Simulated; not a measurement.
## By hand: formation energy of GaP (wurtzite, P6₃mc) from the elements

Consider the formation energy of GaP (wurtzite, P6₃mc) from the elements. Reaction: P (black phosphorus) + Ga (Cmce) → GaP (wurtzite). Negative: the products are lower in energy. The value is per atom of the solid.

GaP (wurtzite, P6₃mc), 4 atoms in the cell; this is a cell whose start was taken from, or built on, an entry of a structure database, and that this text hasn't matched to a measured one. Conventional cell: a = 3.838 Å, b = 3.838 Å, c = 6.330 Å, α = 90.00°, β = 90.00°, γ = 120.00°.

The program with PAW potentials; structures come from PBE+D3(BJ) relaxations, nuclei static, no net charge. The program runs with its default PAW set. Other levels take these structures. The lattices are those relaxed with PBE+D3(BJ), so at other levels the solids can be strained. A dispersion term (D3(BJ), or D4 for r2SCAN) was computed beside these levels and is taken off wherever the name lacks it. Space groups of crystals are read within 0.01 Å.

Total energies of the cells in eV, at zero smearing width. They compare only within one column; the weights balance every element.

| cell | atoms | weight | PBE |
|---|---|---|---|
| GaP (wurtzite) | 4 | +2 | -9079.05986 |
| P (black phosphorus) | 4 | −1 | -3022.56607 |
| Ga (Cmce) | 4 | −1 | -15132.05586 |

PBE: 2 × (-9079.05986) − (-3022.56607) − (-15132.05586) = -3.498 eV; dividing by 8 atoms gives -0.44 eV/atom.

What follows from the PBE value: A formula unit of GaP has 2 atoms, so it forms with -0.4372 × 2 = -0.874 eV, or -84.3 kJ/mol at 96.485 kJ/mol per eV.
